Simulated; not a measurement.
**MgO: response to strain**

Take MgO in the rock salt structure (space group Fm-3m, No. 225; a = 4.2537 Å) as the base. Axes: x, y, z lie along the cube axes.

Strains are applied to the cell and any free atomic positions relax.

Computed with an electronic-structure code, PBE, PAW, cutoff 420 eV, no spin-orbit coupling.

Notes on the quantities. energy relative to the base: free energy F.

```tsv
uniaxial strain ε_zz (%)	energy relative to the base (meV/atom)
0	0.0
1.5	1.7
2	?
2.5	4.5
3	6.4
```

**Question.** Fit ΔE = Aε² + Bε³ (ε in %) to the rows shown and predict the withheld row.

**Answer.** Least squares on the printed values gives A = 0.786 and B = -0.025 meV/atom (largest residual 0.0 meV/atom); this predicts 2.9 meV/atom, and the run gives 3.0 meV/atom, in agreement.

No phonon test of stability was made.
